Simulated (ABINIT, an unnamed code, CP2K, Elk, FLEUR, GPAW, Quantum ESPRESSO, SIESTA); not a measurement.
# SrTe (Fm-3m, 2 atoms in the cell) computed with different codes at matched settings

Self-consistent single point, at a second geometry (lattice scaled by 0.98). First geometry:

```
CELL_PARAMETERS angstrom
      0.00000     3.33599     3.33599
      3.33599     0.00000     3.33599
      3.33599     3.33599     0.00000
ATOMIC_POSITIONS crystal
  Sr 0.00000 0.00000 0.00000
  Te 0.50000 0.50000 0.50000
```

Shared settings, as the unnamed code writes them: kpoints.mp_grid.grid = 9 9 9; scf.occupations.method = fermi_dirac; scf.occupations.width = 0.0007 Ry. Potentials and cutoffs stand in the table.

```csv
code,model,ΔF from the first geometry (meV/atom),pressure (GPa),gap on the mesh (eV),cutoff
Quantum ESPRESSO,"PBE, SSSP 1.1.2 efficiency (PBE) pseudopotentials",25.4,3.12,1.557,40 Ry
CP2K,"PBE, GPW, DZVP-MOLOPT-SR-GTH basis, GTH-PBE potentials (GTH_POTENTIALS)",28.0,3.38,1.947,grid 500 Ry
GPAW,"PBE, GPAW PAW datasets PBE (gpaw-data 1.0.1)",27.2,3.26,1.621,600 eV
ABINIT,"PBE, norm-conserving pseudopotentials (PseudoDojo nc-sr-05 PBE standard)",25.0,3.09,1.604,82 Ry
unnamed code,"PBE, default PAW files",25.3,3.12,1.602,30.9 Ry
Elk,"PBE, all-electron FP-LAPW, Elk's shipped species files, APW+lo basis with extra local orbitals",24.9,–,1.598,rgkmax 8
SIESTA,"GGA PBE, numerical atomic orbitals DZP, PseudoDojo PBE standard norm-conserving potentials (rewritten from UPF to PSML)",43.0,5.40,3.010,grid 300 Ry
FLEUR,"PBE, all-electron FLAPW (FLEUR), scalar-relativistic valence",25.7,–,1.601,Kmax 3.8 1/bohr
```

A dash marks a value that a program does not give, or that is left out as unsure.

Gaps are read on the mesh.

On the unnamed code's run: spin-orbit coupling is off.

The spread over the programs that give each value: ΔF from the first geometry within 18.1 meV/atom; pressure within 2.31 GPa; gap on the mesh within 1.453 eV.

CP2K and SIESTA use small atom-centred bases, whose incompleteness enters pressures, forces and empty levels differently from a plane-wave cutoff. Elk and FLEUR treat all electrons, but the usual bases taken here (sphere radii, linearisation, local orbitals, empty states) were not tested for convergence, so the values are no reference for the others. The unnamed code's pressure is given at a fixed set of plane waves, as the other plane-wave codes print theirs. In the pressure, SIESTA (by 2.28) lies more than 1 GPa from the median of the plane-wave programs. In the gap, CP2K (by 0.344) and SIESTA (by 1.407) lie more than 0.12 eV from the median of the plane-wave programs.

The starting cell has typed, rounded lattice constants, without a prior relaxation at this level. Its lattice was rescaled by a random factor within 2.5 % of one. For this run, on top of that: lattice scaled by 0.98.

Keys are those of the unnamed code.
